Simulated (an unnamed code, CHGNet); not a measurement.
For Ba₂N (R-3m, No. 166, 3 atoms in the primitive cell, lattice parameters for the hexagonal cell of 9; start mp-1892), the machine-learned potential CHGNet 0.3.0 (trained on PBE and PBE+U data) gives:

| Property | Value |
|---|---|
| lattice parameter a | 4.114 Å |
| lattice parameter c | 24.418 Å |

What does PBE (plane waves, PAW; the unnamed code) give for the same quantities?


- lattice constant a: 4.023 Å (drops by 2.2 %)
- lattice parameter c: 22.767 Å (decreases by 6.8 %)

Changes are worked out from the printed values.

Unless a cell is named, each level is at its own relaxed cell (CHGNet 0.3.0 39.77, PBE 35.45 Å³/atom).

Caveats: the relaxation could not lower the start's symmetry, so the cell can be a saddle point above a distorted one (CHGNet 0.3.0, PBE). The unnamed code's density-functional and Hartree–Fock values are scalar-relativistic unless marked +SOC, with PAW data made under PBE.

A start named mp-… is a Materials Project structure, which need not be a measured phase.
